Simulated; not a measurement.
Consider a 15-atom supercell of LaAlO₃ in the cubic perovskite structure (space group Pm-3m, No. 221; a = 3.787 Å) at its relaxed geometry.

Method: r2SCAN (PAW, spin-orbit coupling left out).

One neutral defect a cell, atoms relaxed at fixed cell.

One change was made to it. Results:

| quantity | base | after |
|---|---|---|
| largest displacement of a host atom from its site in the perfect cell | – | 0.15 Å |
| pressure | 0.0 GPa | 5.9 GPa |

### Question
Which change produced these results?
(A) Li interstitial (started 1.64 Å from the nearest host atom)
(B) O on a La site (antisite)
(C) H interstitial (started 1.64 Å from the nearest host atom)
(D) Al vacancy, symmetric start

### Answer
C, H interstitial (started 1.64 Å from the nearest host atom). For comparison, the pressure in the other runs: O on a La site (antisite) gives -2.0 GPa; Li interstitial (started 1.64 Å from the nearest host atom) gives 11.7 GPa; Al vacancy, symmetric start gives 2.2 GPa.

The magnetic state is the one reached from the starting moments; the real material's order can differ, and small cells can't hold many antiferromagnetic ones. In so small a cell the defect repeats every few ångströms: this is an ordered compound, not a dilute defect. The mesh was chosen for an insulator and is coarse for the gapless case. Defects with a symmetric start kept the site's symmetry and may sit on a saddle; the others started slightly shaken. Starting moments died away, wholly or in part, for Li interstitial (started 1.64 Å from the nearest host atom); another magnetic solution may exist. Many cubic perovskites are stable only at high temperature; tilts and polar distortions were not tested.
